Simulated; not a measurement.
Hf₃N₄, treated with PBEsol (plane waves, PAW).

Numerical settings: plane-wave cutoff 520 eV, 8×8×8 k mesh, Fermi–Dirac smearing 0.01 eV, scalar-relativistic PAW data made under PBE.

Starting structure:

```
CELL_PARAMETERS angstrom
     -3.35050     3.35050     3.35050
      3.35050    -3.35050     3.35050
      3.35050     3.35050    -3.35050
ATOMIC_POSITIONS crystal
  Hf 0.25000 0.62500 0.37500
  Hf 0.37500 0.25000 0.62500
  Hf 0.75000 0.87500 0.12500
  Hf 0.12500 0.75000 0.87500
  Hf 0.62500 0.37500 0.25000
  Hf 0.87500 0.12500 0.75000
  N  0.12600 0.12600 0.12600
  N  0.87400 0.50000 0.00000
  N  0.50000 0.00000 0.37400
  N  0.00000 0.87400 0.50000
  N  0.37400 0.50000 0.00000
  N  0.62600 0.62600 0.62600
  N  0.00000 0.37400 0.50000
  N  0.50000 0.00000 0.87400
```

**Question.** Into what structure does the relaxation of cell and atoms lead at this level, with the symmetry of the start kept?

**Answer.** The volume drops by 2.2 %; final space group I-43d.
```
CELL_PARAMETERS angstrom
     -3.32572     3.32572     3.32572
      3.32572    -3.32572     3.32572
      3.32572     3.32572    -3.32572
ATOMIC_POSITIONS crystal
  Hf 0.25000 0.62500 0.37500
  Hf 0.37500 0.25000 0.62500
  Hf 0.75000 0.87500 0.12500
  Hf 0.12500 0.75000 0.87500
  Hf 0.62500 0.37500 0.25000
  Hf 0.87500 0.12500 0.75000
  N  0.13937 0.13937 0.13937
  N  0.86063 0.50000 0.00000
  N  0.50000 0.00000 0.36063
  N  0.00000 0.86063 0.50000
  N  0.36063 0.50000 0.00000
  N  0.63937 0.63937 0.63937
  N  0.00000 0.36063 0.50000
  N  0.50000 0.00000 0.86063
```

Note: the relaxation could not lower the start's symmetry, so the cell can be a saddle point above a distorted one.

The program is a code for electronic structure.
